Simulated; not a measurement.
Consider ZnSiP2 in the chalcopyrite structure (space group I-42d, No. 122).

```xyz
8
Lattice="-2.7093 2.7093 5.2698 2.7093 -2.7093 5.2698 2.7093 2.7093 -5.2698" Properties=species:S:1:pos:R:3 pbc="T T T"
Zn     0.0000     0.0000     0.0000
Zn     0.0000     2.7093     2.6349
Si     0.0000     0.0000     5.2698
Si     2.7093     0.0000     2.6349
P      1.2608     1.3546     6.5873
P      1.3546    -1.2608     3.9524
P      1.4485     1.3546     1.3175
P      1.3546     3.9701    -1.3175
```

Cartesian axes are those of the cell as printed.

The values are results of PBE, PAW, 420 eV (without spin-orbit coupling), not measurements.

Modification: the cell is compressed by 2.25 % along z with no lateral relaxation, atoms relaxed at fixed cell.

**Question.** Predict the stress tensor and what it implies for the stiffness.

**Answer.** Stress of the strained cell less that of the base (GPa, compression positive):
```
   1.50    0.00    0.00
   0.00    1.50    0.00
   0.00    0.00    3.06
```

Then −Δσ_ii/ε with ε = -0.0225 gives secant stiffness values (nonlinear terms included at this strain): C33 ≈ 136 GPa, C13 ≈ 66 GPa and C23 ≈ 66 GPa.

As a check, the harmonic strain energy −½ V₀ Δσ:ε is 4.2 meV/atom; the computed energy rise is 4.1 meV/atom.

Stability against distortions was not tested.
